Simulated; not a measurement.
**Lu, pressure series**

The parent structure is Lu in the hcp (Mg type) structure (space group P6_3/mmc, No. 194; a = 3.507 Å, c = 5.462 Å).

Cell and atoms are relaxed at each pressure.

All numbers come from an electronic-structure code, PBE, PAW, cutoff 420 eV, scalar-relativistic without spin-orbit coupling.

Notes on the quantities. enthalpy: H = E + PV relative to the base's energy.

```csv
variant,volume per atom,c/a ratio,enthalpy
base,29.09 Å³,1.557,–
pressure −2 GPa,30.47 Å³,1.560,-0.37 eV/atom
pressure −1 GPa,29.75 Å³,1.558,-0.18 eV/atom
pressure 0.9 GPa,28.56 Å³,1.557,+0.16 eV/atom
pressure 2.1 GPa,…,1.556,+0.37 eV/atom
pressure 4.5 GPa,26.77 Å³,1.555,+0.78 eV/atom
pressure 9 GPa,25.06 Å³,1.554,+1.51 eV/atom
pressure 15 GPa,23.28 Å³,1.561,+2.41 eV/atom
pressure 22.5 GPa,21.53 Å³,…,+3.46 eV/atom
pressure 30 GPa,20.20 Å³,…,+4.43 eV/atom
```

Task: What belongs in the blanks?

Result: 
- pressure 2.1 GPa, volume per atom: 27.90 Å³
- pressure 22.5 GPa, c/a ratio: 1.578
- pressure 30 GPa, c/a ratio: 1.590

Load acts through the strain it causes; cell and atoms are relaxed under it. No phonon test of stability was made. Competing high-pressure phases were not computed.
